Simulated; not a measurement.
## NaI: response to strain

Take NaI in the rock salt structure (space group Fm-3m, No. 225; a = 6.402 Å) as the base. Axes: x, y, z lie along the cube axes.

Strains are applied to the cell and any free atomic positions relax.

Calculations: DFT with PBEsol, PAW potentials and a 420 eV plane-wave cutoff, scalar-relativistic without spin-orbit coupling.

Notes on the quantities. pressure: mean of the normal stresses, compression positive; energy relative to the base: free energy F.

| change | volume per atom | band gap | electron mass | pressure | energy relative to the base |
|---|---|---|---|---|---|
| base | 32.80 Å³ | 3.60 eV | 0.26 mₑ (at Γ) | 0.01 GPa | 0 meV/atom |
| uniaxial strain ε_zz = −3.00 % | 31.82 Å³ | 3.67 eV | 0.25 mₑ (at Γ) | ___ | +3.9 meV/atom |
| uniaxial strain ε_zz = −2.50 % | 31.98 Å³ | 3.66 eV | 0.25 mₑ (at Γ) | 0.50 GPa | +2.6 meV/atom |
| uniaxial strain ε_zz = −1.00 % | 32.47 Å³ | ___ | 0.26 mₑ (at Γ) | 0.19 GPa | +0.4 meV/atom |
| uniaxial strain ε_zz = −0.50 % | 32.64 Å³ | 3.61 eV | 0.26 mₑ (at Γ) | 0.10 GPa | +0.1 meV/atom |
| uniaxial strain ε_zz = +0.50 % | 32.96 Å³ | 3.58 eV | 0.26 mₑ (at Γ) | -0.07 GPa | +0.1 meV/atom |
| uniaxial strain ε_zz = +1.50 % | 33.29 Å³ | 3.55 eV | 0.26 mₑ (at Γ) | -0.23 GPa | +0.7 meV/atom |
| uniaxial strain ε_zz = +2.00 % | 33.46 Å³ | 3.53 eV | 0.26 mₑ (at Γ) | -0.30 GPa | +1.3 meV/atom |
| uniaxial strain ε_zz = +2.50 % | 33.62 Å³ | ___ | 0.26 mₑ (at Γ) | -0.37 GPa | +2.0 meV/atom |
| uniaxial strain ε_zz = +3.00 % | 33.78 Å³ | 3.50 eV | 0.26 mₑ (at Γ) | -0.43 GPa | +2.9 meV/atom |

Question: Some entries are withheld; estimate them.

Answer: 
- uniaxial strain ε_zz = −3.00 %, pressure: 0.61 GPa
- uniaxial strain ε_zz = −1.00 %, band gap: 3.62 eV
- uniaxial strain ε_zz = +2.50 %, band gap: 3.51 eV

Spin-orbit coupling, missing from the scalar runs, can matter with I. Effective masses come from finite differences of ±0.01 Å⁻¹. No phonon test of stability was made.
